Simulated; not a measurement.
Ti vacancy + Si vacancy in metastable TiSi2 (Cmcm) (start: the Ti site; Si(2) 2.59 Å away; 144-site cell, 3×3×4 shifted sampling), charge 0. The perfect cell isn't quite at rest, so part of the relaxation around the defect may be the host's own and the formation energy may come out too low. Level of theory: PBE, PAW (plane waves to 420 eV).

```
Quantity                                    Value
--------------------------------  ---------------
total energy of the defect cell   -177964.0184 eV
total energy of the perfect cell  -181103.2040 eV
μ(Si) in silicon, atoms added −1     -635.8098 eV
μ(Ti) in hcp Ti, atoms added −1     -2499.6668 eV
Δμ(Si), Si-rich                          0.000 eV
Δμ(Ti), Si-rich                         -1.697 eV
```

Work out the formation energy.

E_f = E(defect) − E(perfect) − Σ n μ = 3139.186 − (3137.173) = 2.01 eV.
